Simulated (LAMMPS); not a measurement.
LAMMPS 22 Jul 2025, classical MD, Tersoff (SiO.tersoff): SiO2, 12288 atoms.

```text
units metal
atom_style atomic
read_data unit.data
replicate 8 8 8
pair_style tersoff
pair_coeff * * SiO.tersoff Si O
velocity all create 3000 4928 dist gaussian loop geom
fix 1 all nve
fix 2 all langevin 1500 1500 0.04 9876 zero yes
timestep 0.001
thermo 100
run 300
reset_timestep 0
write_restart start.rst
```

```text
read_restart start.rst
pair_style tersoff
pair_coeff * * SiO.tersoff Si O
neighbor 2.0 bin
neigh_modify every 1 delay 0 check yes
fix 1 all nve
timestep 0.001
thermo_style custom step temp pe etotal press
thermo_modify format float %.10g
thermo 100
group probe id 1:48
dump probe probe custom 1000000 forces.txt id fx fy fz
dump_modify probe sort id format float %.8g
run 600
```

box: 58.4 × 58.4 × 58.4 Å.

start: generated ideal β-cristobalite lattice, warmed in an untimed run.

Compared values: energy and forces of the first step, drift over the run.

Hardware: Arm Neoverse V2, 96 cores on 1 socket, no SMT, 1 L3 cache group.

Each set of copies ran two to five times on the otherwise empty node; times are medians from launch to the last exit. Unless noted, each process is bound to its own block of adjacent cores. Build: PyPI wheel: MPICH, OPENMP and OPT packages. Other compilers and libraries give other times. Scratch files lie in a memory file system. A preparatory run goes ahead and isn't timed.

Ways to fill 88 cores (the node offers 329 GiB):
- 88 ranks
- 22 copies of 4 ranks
- 88 copies of 1 rank
- 44 copies of 2 ranks
- 8 copies of 11 ranks
- 2 copies of 44 ranks
- 4 copies of 22 ranks

Task: Many such jobs are to be run on this machine. Which way of sharing its cores gives the most finished jobs an hour?

Result: 88 copies of 1 rank: 41000 jobs an hour; within 8 % of it: 44 copies of 2 ranks; 22 copies of 4 ranks. At the low end 88 ranks gives 9800. One job is done soonest with 88 ranks (0.37 s against 7.8 s).

```csv
way,time till all copies end,jobs an hour,"memory in all, scratch files included"
88 copies of 1 rank,7.8 s,41000,1.5 GiB
44 copies of 2 ranks,4.0 s,40000,1.4 GiB
22 copies of 4 ranks,2.1 s,38000,1.3 GiB
8 copies of 11 ranks,0.86 s,33000,1.3 GiB
4 copies of 22 ranks,0.55 s,26000,1.2 GiB
2 copies of 44 ranks,0.41 s,18000,1.3 GiB
88 ranks,0.37 s,9800,1.3 GiB
```
